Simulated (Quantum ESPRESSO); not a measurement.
# Several settings converged on AlSb (R3m, 2 atoms in the cell)

```xyz
2
Lattice="0.0000 3.0608 3.0608 3.0608 0.0000 3.0608 3.0608 3.0608 0.0000" Properties=species:S:1:pos:R:3 pbc="T T T"
Al     0.0289     0.0289     0.0289
Sb     1.5304     1.5304     1.5304
```

Base method: PBE, GBRV 1.5 ultrasoft (PBE) pseudopotentials (plane waves; Quantum ESPRESSO).

Base settings: ecutwfc = 40 Ry; ecutrho = 200 Ry; occupations = smearing; smearing = fd; degauss = 0.000734986 Ry; potentials = {Al: al_pbe_v1.uspp.F.UPF, Sb: sb_pbe_v1.4.uspp.F.UPF}; K_POINTS = automatic 3 3 3 0 0 0; conv_thr = 1e-11 Ry; mixing_beta = 0.7.

The count of work is k-points × plane waves × bands × iterations; it is no time. Core times come from one kind of shared machine, to one figure; runs under 30 s give none.

**The cutoff for other potential files**

Level: DFT, PBE, plane waves, PSlibrary PAW (PBE, semicore) pseudopotentials.

In this ladder: pseudopotentials = {Al: Al.pbe-n-kjpaw_psl.1.0.0.UPF, Sb: Sb.pbe-dn-kjpaw_psl.1.0.0.UPF}. Moved along: ecutrho.

The second cell is the first with its lattice scaled by 0.98.

The mesh stays at the base's, so the ladder's end is converged at best in this setting alone.

Only quantities that move along the ladder and can be compared are tabulated; the gap is left out on so coarse a mesh.

```tsv
ecutwfc	free energy less the last step's (meV/atom)	energy of the compressed cell less the first (meV/atom)	pressure (GPa)	largest difference of a force vector from the last step's (eV/Å)	count of work / last
25 Ry	18996.58	48.52	-487.81	0.021	0.13
30 Ry	4615.48	30.98	-149.63	0.001	0.14
38 Ry	366.00	45.01	-13.48	0.000	0.20
47 Ry	80.41	62.55	3.80	0.000	0.28
55 Ry	64.60	61.97	2.91	0.000	0.35
66 Ry	17.55	62.11	3.15	0.000	0.46
82 Ry	6.18	62.33	3.79	0.000	0.64
110 Ry	0.00	62.32	3.77	0.000	1.0
```

Coarsest ecutwfc that holds the free energy within 5 meV/atom: not settled: the last two steps still differ by 6.2 meV/atom, over half the tolerance, so the ladder does not show it.

Coarsest ecutwfc that holds the pressure within 0.2 GPa of the last step, with all finer ones: 82 Ry; the step before is off by 0.62 GPa.

Coarsest ecutwfc that holds the forces within 0.02 eV/Å of the last step, with all finer ones: 30 Ry, at 0.14 of the last step's count of work; the step before is off by 0.021 eV/Å.

At the lowest cutoff the pressure lies 492 GPa under the last step's, the usual sign of Pulay stress in an incomplete plane-wave basis.

**The relaxed cell against the cutoff**

On AlSb (F-43m, 2 atoms in the cell): atoms on their sites.

In this ladder: calculation = vc-relax; tprnfor = default; tstress = default. Moved along: ecutrho.

The mesh stays at the base's, so the ladder's end is converged at best in this setting alone.

Only quantities that move along the ladder and can be compared are tabulated; the gap is left out on so coarse a mesh.

```tsv
ecutwfc	relaxed volume (Å³/atom)	relaxation steps	core time / last (rough)
20 Ry	19.056	3	–
24 Ry	22.680	4	–
28 Ry	25.806	3	–
34 Ry	29.313	3	–
40 Ry	30.590	4	–
48 Ry	30.527	4	0.4
60 Ry	30.617	4	0.5
80 Ry	30.609	4	1
```

Coarsest ecutwfc that holds the relaxed volume within 0.061 Å³/atom of the last step, with all finer ones: 60 Ry; the step before is off by 0.082 Å³/atom.

At the lowest cutoff the cell relaxes to a volume 38 % smaller than at the highest.

On the base run: the starting cell has typed, rounded lattice constants, without a prior relaxation at this level. Its lattice was rescaled by up to half a per cent. One atom was moved a little off its site on purpose.
